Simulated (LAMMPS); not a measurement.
LAMMPS 22 Jul 2025, classical MD, SNAP (Ge_Zuo_JPCA2020.snapcoeff): Ge, 512 atoms.

```
Quantity                                                                                             Value
-----------------------------------------------  ---------------------------------------------------------
task                                                                                               MD, nve
potential                                        SNAP, Ge_Zuo_JPCA2020.snapcoeff Ge_Zuo_JPCA2020.snapparam
copies of the repeat unit                                                                            4×4×4
shape (slab and sphere leave vacuum in the box)                                                       bulk
steps                                                                                                  400
timestep                                                                                              1 fs
thermo                                                                                                  50
newton                                                                                        on (default)
atom_modify sort (bins of 2 Å where set)                                                    1000 (default)
comm_style                                                                                 brick (default)
box                                                                                   22.6 × 22.6 × 22.6 Å
start                                                  generated diamond lattice, warmed in an untimed run
```

All runs start from one configuration, warmed at this fixed volume for 300 steps under a thermostat at 900 K. The run at a skin of 2 Å has a mean temperature of 889 K and a mean pressure of 6.1 GPa.

Single runs; times are not shown.

With neigh_modify every 1 delay 0 check yes, skins of 0.1, 0.3, 0.5, 1, 1.5, 2, 3 Å were run. Further schedules:
- skin 0.3 Å, every 20 delay 0 check no
- skin 0.3 Å, every 10 delay 0 check yes
- skin 2 Å, every 100 delay 0 check no
- skin 1 Å, every 20 delay 0 check no
- skin 1 Å, every 1 delay 10 check yes
- skin 0.3 Å, every 100 delay 0 check no
- skin 1 Å, every 100 delay 0 check no

A schedule rebuilds too seldom if it shows a dangerous build, rebuilds less often than the check at every step does at that skin, or fails.

**Question.** Name the settings that rebuild less often than the motion of the atoms asks.

**Answer.** With the check at every step the rebuilds are 94 at 0.1 Å, 33 at 0.3 Å, 19 at 0.5 Å, 9 at 1 Å, 5 at 1.5 Å, 1 at 2 Å, 0 at 3 Å. Too seldom: skin 0.3 Å, every 20 delay 0 check no; skin 0.3 Å, every 10 delay 0 check yes; skin 0.3 Å, every 100 delay 0 check no; skin 1 Å, every 100 delay 0 check no.

```csv
setting,rebuilds,dangerous builds,list entries an atom,change of the total energy (meV/atom)
"skin 0.1 Å, every 1 delay 0 check yes",94,—,30.2,−0.0015
"skin 0.3 Å, every 1 delay 0 check yes",33,—,32.6,−0.0015
"skin 0.5 Å, every 1 delay 0 check yes",19,—,35.8,−0.0015
"skin 1 Å, every 1 delay 0 check yes",9,—,45.7,−0.0015
"skin 1.5 Å, every 1 delay 0 check yes",5,—,61.9,−0.0015
"skin 2 Å, every 1 delay 0 check yes",1,—,82.3,−0.0015
"skin 3 Å, every 1 delay 0 check yes",0,—,116,−0.0015
"skin 0.3 Å, every 20 delay 0 check no",20,not counted,32.7,−0.0015
"skin 0.3 Å, every 10 delay 0 check yes",21,3,32.7,−0.0016
"skin 2 Å, every 100 delay 0 check no",4,not counted,82.3,−0.0015
"skin 1 Å, every 20 delay 0 check no",20,not counted,45.7,−0.0015
"skin 1 Å, every 1 delay 10 check yes",9,0,45.7,−0.0015
"skin 0.3 Å, every 100 delay 0 check no",4,not counted,32.7,−1.4
"skin 1 Å, every 100 delay 0 check no",4,not counted,45.7,−0.0019
```

Where the energy changes as in the checked runs, the late rebuilds cost nothing that shows in this run. List entries are as LAMMPS prints them (Ave neighs/atom).
